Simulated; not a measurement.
Functionals compared on H on the 1x1 (110) surface of bcc W, one in a 2x2 cell, started at the site 'hollow W-W-W', in the program (plane waves, PAW). The structure was relaxed with PBE; the other rows are single points on it, each with its references at the same level. Cutoff 420 eV (500 eV for r2SCAN).

Set-up: 17 atoms, 6.6 Å thick at the start under the adsorbate (thin: gaps and levels are the slab's own); mesh 6x6x1; 0.1 eV smearing; dipole correction on; 8 atoms held, the rest relaxed; held to the start's symmetry, so lower structures may exist; no spin, no spin-orbit, no U, no dispersion correction. At the end it is bonded to 3 W. In PBE it is, or lies within 0.03 eV of, the lowest of the starts that converged. These notes are the PBE run's. Adsorption energies are against ½ H2(g). A negative adsorption energy means that the adsorbate is more stable on the surface than in its reference.

```
functional  adsorption energy (eV)  work function of the top face (eV)  change of the work function (eV)         rough cost of the single point
----------  ----------------------  ----------------------------------  --------------------------------  -------------------------------------
PBE                          -0.80                                4.74                             -0.08                                      –
RPBE                         -0.67                                4.61                             -0.08          very roughly 2.4 core-minutes
r2SCAN                       -0.89                                4.80                             -0.10  about 4 core-minutes (a rough figure)
```

The program is an electronic-structure code.
